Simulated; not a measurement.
Cubic perovskite PbTiO₃ (cubic high-temperature phase) was calculated with HSE06 (PAW).

Run with plane-wave cutoff 520 eV, 6×6×6 k mesh, no spin polarisation, scalar-relativistic PAW data made under PBE.

Computed at the level's own relaxed cell.

Task: Estimate the elastic constant C44, Young modulus, elastic constant C12 and elastic constant C11 that the calculation returns.

Result: 
- elastic constant C44: 114 GPa
- Young modulus: 270 GPa
- elastic constant C12: 134 GPa
- elastic constant C11: 325 GPa

Note: the relaxation could not lower the start's symmetry, so the cell can be a saddle point above a distorted one.

Elastic constants are with the ions relaxed.

Spin–orbit coupling is not included; it can shift volumes and moduli of such heavy elements.

Static lattice: no zero-point or thermal effects.
